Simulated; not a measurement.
Start from Sr₃Zr₂O₇ (space group I4/mmm, No. 139; a = 4.1221 Å, c = 20.8103 Å; a cell from a computed database, its experimental status unchecked). Axes: x, y, z lie along a, b, c of the conventional cell.

All numbers come from PBEsol/PAW, no spin-orbit coupling.

Strains are applied to the cell and any free atomic positions relax; under biaxial strain the out-of-plane vector relaxes too; under stress the whole cell relaxes.

One change was made to it. Results:

| quantity | base | after |
|---|---|---|
| gap character | indirect, X → Γ | indirect, X → Γ |
| energy relative to the base (free energy F) | 0 meV/atom | +40 meV/atom |

Q: Which of these changes matches the shifts?
A. uniaxial stress, 1 GPa compression along z
B. biaxial strain −0.14 %, plane normal [001], relaxed out of plane
C. isotropic strain −2.54 %

A: C, isotropic strain −2.54 %. For comparison, the energy relative to the base in the other runs: uniaxial stress, 1 GPa compression along z gives +0.2 meV/atom; biaxial strain −0.14 %, plane normal [001], relaxed out of plane gives +0.1 meV/atom.

Beyond what the load breaks, stability against distortions was not tested.
